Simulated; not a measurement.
**Pressure series in NaI**

Take NaI in the rock salt structure (space group Fm-3m, No. 225; a = 6.5281 Å) as the base.

Cell and atoms are relaxed at each pressure.

Method: PBE, PAW, cutoff 420 eV, spin-orbit coupling left out.

Notes on the quantities. hole mass: degenerate bands, along [100].

```csv
case,electron mass,band gap,hole mass,volume per atom
base,0.27 mₑ (at Γ),3.58 eV,"0.39, 1.7, 1.7 mₑ (at Γ)",34.78 Å³
pressure −2 GPa,0.31 mₑ (at Γ),3.11 eV,"0.51, 2.3, 2.3 mₑ (at Γ)",43.39 Å³
pressure −1 GPa,0.28 mₑ (at Γ),3.39 eV,"0.43, 1.9, 1.9 mₑ (at Γ)",37.66 Å³
pressure 0.3 GPa,0.27 mₑ (at Γ),3.63 eV,"0.39, 1.6, 1.6 mₑ (at Γ)",34.12 Å³
pressure 0.7 GPa,0.27 mₑ (at Γ),3.69 eV,"0.38, 1.6, 1.6 mₑ (at Γ)",33.35 Å³
pressure 1.5 GPa,0.26 mₑ (at Γ),3.80 eV,"0.36, 1.5, 1.5 mₑ (at Γ)",32.06 Å³
pressure 3 GPa,0.25 mₑ (at Γ),[?],[?],[?]
pressure 5 GPa,0.25 mₑ (at Γ),4.21 eV,"0.33, 1.3, 1.3 mₑ (at Γ)",28.35 Å³
pressure 7.5 GPa,0.24 mₑ (at Γ),4.44 eV,"0.31, 1.2, 1.2 mₑ (at Γ)",26.68 Å³
pressure 10 GPa,0.24 mₑ (at Γ),4.65 eV,"0.30, 1.1, 1.1 mₑ (at Γ)",25.39 Å³
```

Problem. Complete the table.

Solution. 
- pressure 3 GPa, band gap: 3.99 eV
- pressure 3 GPa, hole mass: 0.34, 1.4, 1.4 mₑ (at Γ)
- pressure 3 GPa, volume per atom: 30.19 Å³

Spin-orbit coupling, missing from the scalar runs, can matter with I. Load acts through the strain it causes; cell and atoms are relaxed under it. Effective masses come from finite differences of ±0.01 Å⁻¹. No phonon test of stability was made. Competing high-pressure phases were not computed.
